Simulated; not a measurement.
## A computed series for KNbO3: response to strain

Consider KNbO₃ in the cubic perovskite structure (space group Pm-3m, No. 221; a = 3.986 Å). Axes: x, y, z lie along the cube axes.

Strains are applied to the cell and any free atomic positions relax; under biaxial strain the out-of-plane vector relaxes too.

Computed with PBEsol/PAW, no SOC.

Notes on the quantities. energy relative to the base: free energy F; pressure: mean of the normal stresses, compression positive.

| change | energy relative to the base | pressure | space group |
|---|---|---|---|
| base | 0 meV/atom | 0.0 kbar | Pm-3m (No. 221) |
| biaxial strain +0.80 %, plane normal [111], relaxed out of plane | +1.7 meV/atom | -17.9 kbar | R-3m (No. 166) |
| uniaxial strain ε_yy = +4.33 % | +27 meV/atom | -67.8 kbar | P4/mmm (No. 123) |
| tensor shear ε_yz = +3.64 % | +20 meV/atom | 2.0 kbar | Cmmm (No. 65) |

Stability against distortions was not tested. Many cubic perovskites are stable only at high temperature; tilts and polar distortions were not tested. This is not the structure that KNbO3 has at room temperature and ambient pressure.
